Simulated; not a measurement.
# A computed series for CrCuO2: response to strain

The parent structure is CrCuO$_{2}$ (space group R-3m, No. 166; ferromagnetic).

```
CELL_PARAMETERS angstrom
      1.50635     0.86969     5.70392
     -1.50635     0.86969     5.70392
      0.00000    -1.73938     5.70392
ATOMIC_POSITIONS crystal
  Cu 0.00000 0.00000 0.00000
  Cr 0.50000 0.50000 0.50000
  O  0.10844 0.10844 0.10844
  O  0.89156 0.89156 0.89156
```

Cartesian axes are those of the cell as printed.

Strains are applied to the cell and any free atomic positions relax; under biaxial strain the out-of-plane vector relaxes too; under stress the whole cell relaxes.

Calculations: unnamed code, PBE, PAW, cutoff 420 eV, no spin-orbit coupling.

Notes on the quantities. pressure: mean of the normal stresses, compression positive.

```json
[
 {"variant": "base", "pressure": "0.00 GPa", "band gap": "1.08 eV", "gap character": "indirect, S₂–F (13 % along) → k = (0.077, 0.385, 0.385) in the run's primitive reciprocal basis", "smallest direct gap": "1.29 eV"},
 {"variant": "biaxial strain −2.73 %, plane normal [001], relaxed out of plane", "pressure": "___", "band gap": "___", "gap character": "___", "smallest direct gap": "___"},
 {"variant": "tensor shear ε_yz = +0.42 %", "pressure": "0.0 GPa", "band gap": "1.08 eV", "gap character": "indirect, D → k = (0.077, 0.385, 0.385) in the run's primitive reciprocal basis", "smallest direct gap": "1.29 eV"},
 {"variant": "tensor shear ε_xy = −0.82 %", "pressure": "0.0 GPa", "band gap": "1.06 eV", "gap character": "indirect, k = (0, 0.385, -0.385) in the run's primitive reciprocal basis → k = (0.385, 0.077, 0.385) in the run's primitive reciprocal basis", "smallest direct gap": "1.29 eV"},
 {"variant": "uniaxial stress, 0.5 GPa tension along x", "pressure": "–", "band gap": "1.08 eV", "gap character": "indirect, C₂–Y₂ (25 % along) → k = (0.077, 0.385, 0.385) in the run's primitive reciprocal basis", "smallest direct gap": "1.30 eV"}
]
```

Some entries are withheld; estimate them.


- biaxial strain −2.73 %, plane normal [001], relaxed out of plane, pressure: 4.80 GPa
- biaxial strain −2.73 %, plane normal [001], relaxed out of plane, band gap: 0.98 eV
- biaxial strain −2.73 %, plane normal [001], relaxed out of plane, gap character: indirect, H₂ → L
- biaxial strain −2.73 %, plane normal [001], relaxed out of plane, smallest direct gap: 1.17 eV

Stability under load was not tested beyond the relaxation. No Hubbard U is applied and the magnetic state is the run's own (CrCuO2 ferromagnetic); small cells can't hold the antiferromagnetic order that many such compounds have, so gaps and moments can be off. In the unstrained crystal both band edges are of the majority spin, so its gap is not a spin-flip gap. Labels are those of the standard path for the cell's own space group.
